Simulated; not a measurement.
Start from CaCl2 (space group Pnnm, No. 58; a = 6.1968 Å, b = 6.4202 Å, c = 4.1255 Å).

Levels (PAW): PBEsol (420 eV, no SOC); HSE06 (420 eV, no spin-orbit coupling).

Its gap is 5.36 eV with PBEsol and 7.05 eV with HSE06.

The change: a hydrostatic pressure of 5 GPa.

With PBEsol the gap becomes 5.14 eV.

**Question.** If the HSE06 correction stayed the same, what would the HSE06 gap be, and what does the HSE06 run give?

**Answer.** A rigid correction of +1.69 eV gives 6.83 eV. The HSE06 run gives 6.80 eV, so the two effects roughly add.

Single points use the geometry relaxed with PBEsol. Load acts through the strain it causes; cell and atoms are relaxed under it. Stability against distortions was not tested. No other phases were tried under pressure.
